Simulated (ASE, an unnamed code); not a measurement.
A thermal frame of CoSi2 (fluorite type), cell Co32Si64, with the crystal as the starting point [in the CHGNet run: it stayed crystalline; mean temperature 821 K (target 800 K); density 4.80 g/cm³, volume +3 % from the start crystal's], from MD with the machine-learned potential CHGNet 0.3.0 in ASE at 800 K. All values below come from PBE (plane waves, PAW; the unnamed code).

| Item | Result |
|---|---|
| plane-wave cutoff | 420 eV |
| k-points | one point, (1/4, 1/4, 1/4) |
| Fermi-Dirac width | 0.086 eV |
| spin | not polarised; no spin-orbit coupling |

A check of the k-sampling: on the last frame of the same run a denser mesh moved the PBE forces by 0.047 eV/Å rms, the static pressure by 0.04 GPa and the free energy by 2 meV/atom. CHGNet's forces on these frames are only 0.58 times the DFT ones, so the atoms are displaced more than DFT's own dynamics would at this temperature.

```xyz
96
Lattice="10.8409 0.0000 0.0000 0.0000 10.8409 0.0000 0.0000 0.0000 10.8409" Properties=species:S:1:pos:R:3 pbc="T T T"
Co     0.1753     0.3598    -0.0182
Si     1.7744     3.8197     4.1930
Si     1.6879     1.1970     4.0844
Co     0.0261     2.8809     3.0463
Si     1.5500     1.8136     1.5021
Si     1.3983     4.3715     1.7203
Co     2.8635    -0.1436     2.8168
Si     4.2866     4.3753     1.5328
Si     4.3528     1.4523     1.6669
Co     3.2331     2.8548     0.2553
Si     4.3818     1.3841     3.9497
Si     4.5051     4.0526     4.2363
Co     0.1933    -0.0775     5.3161
Si     1.7051     4.0016     9.9775
Si     1.6983     1.5676     9.7397
Co     0.2730     2.6300     8.6047
Si     1.5476     1.4516     6.8211
Si     1.5063     4.0021     7.2799
Co     2.8996     0.1153     7.9900
Si     4.1662     4.0918     7.0870
Si     4.1538     1.5439     6.9791
Co     3.1670     2.7083     5.5756
Si     4.5173     1.4763     9.6780
Si     4.2399     4.2398     9.6882
Co     0.1122     5.7911     0.0883
Si     1.6820     9.4748     4.2434
Si     1.3568     6.6960     4.0893
Co     0.0383     8.1914     2.8411
Si     1.6209     7.2887     1.3801
Si     1.2687     9.7094     1.2379
Co     2.8835     5.6240     2.8277
Si     4.0822     9.4722     1.4659
Si     4.4299     6.8745     1.5357
Co     2.9236     8.2636    -0.1315
Si     4.4547     6.8091     4.1695
Si     4.4075     9.6241     4.1952
Co     0.3822     5.2245     5.6747
Si     1.7705     9.7863     9.6156
Si     1.7204     6.6425     9.6751
Co     0.3497     8.5038     8.1824
Si     1.5936     6.9329     7.2348
Si     1.6735     9.5994     6.7656
Co     2.8383     5.3569     8.4649
Si     4.1769     9.6335     6.6627
Si     4.2804     6.7178     7.1468
Co     2.9414     7.8729     5.5606
Si     4.3961     6.9736     9.5503
Si     4.2522     9.7784     9.3578
Co     5.3376     0.0472     0.2443
Si     7.1823     4.1077     4.1621
Si     6.8718     1.7852     4.2968
Co     5.7354     2.8570     2.6928
Si     6.7850     1.4745     1.4398
Si     7.0893     4.5976     1.4283
Co     8.1789     0.1671     2.9048
Si     9.4733     4.3005     1.5034
Si     9.5260     1.7010     1.3699
Co     8.0633     3.0993     0.1251
Si     9.9068     1.5240     4.3510
Si     9.7235     4.0650     4.3740
Co     5.7130     0.1250     5.6160
Si     7.1118     4.2051     9.4866
Si     7.0160     1.6040     9.5582
Co     5.6819     2.8875     8.2893
Si     6.8277     1.3752     7.1191
Si     7.1867     4.4444     6.9395
Co     8.5024     0.1070     8.4202
Si     9.7234     4.1634     7.1257
Si     9.7218     1.4192     7.4387
Co     8.4497     2.8254     5.9626
Si     9.5833     1.7550     9.8177
Si     9.7976     4.2404     9.7270
Co     5.7186     5.5995     0.1329
Si     6.9873     9.6333     3.9946
Si     6.8264     7.0090     4.3765
Co     5.5336     8.1822     2.8038
Si     7.0626     6.9606     1.4701
Si     6.9126     9.4615     1.3552
Co     8.2188     5.8395     3.0880
Si     9.7006     9.9638     1.5620
Si     9.7603     7.0339     1.6767
Co     8.4076     8.4694     0.1833
Si     9.7514     6.9748     4.4756
Si     9.4671     9.5471     4.1792
Co     5.6827     5.4779     5.5979
Si     7.0033     9.7056     9.6426
Si     7.2872     7.3360     9.5595
Co     5.7336     8.3721     8.1621
Si     7.0937     6.9359     6.9636
Si     7.0162     9.6359     7.0522
Co     8.8724     5.6077     8.5655
Si     9.7567     9.4642     6.7393
Si     9.9940     6.8190     7.0592
Co     8.3274     8.3135     5.5591
Si     9.6887     7.3428     9.6247
Si     9.9168     9.7344     9.5363
```

**Question.** Give the forces on atoms 14, 19, 43, 53, 61, 75, 80, 83, 86, 90 (eV/Å), the static pressure (no kinetic part).

**Answer.** 
| atom | Fx Fy Fz |
|---|---|
| Si14 | -1.147 1.423 -0.780 |
| Co19 | 0.270 0.385 1.642 |
| Co43 | 0.684 0.106 -1.441 |
| Si53 | 1.765 -1.042 -0.658 |
| Co61 | -0.480 0.528 -1.089 |
| Si75 | 0.983 0.170 -0.521 |
| Si80 | -0.703 -1.153 -0.297 |
| Si83 | 0.051 -1.253 -0.862 |
| Si86 | -0.614 0.852 0.228 |
| Si90 | 1.106 1.139 -1.514 |
- static pressure (no kinetic part) = 1.16 GPa
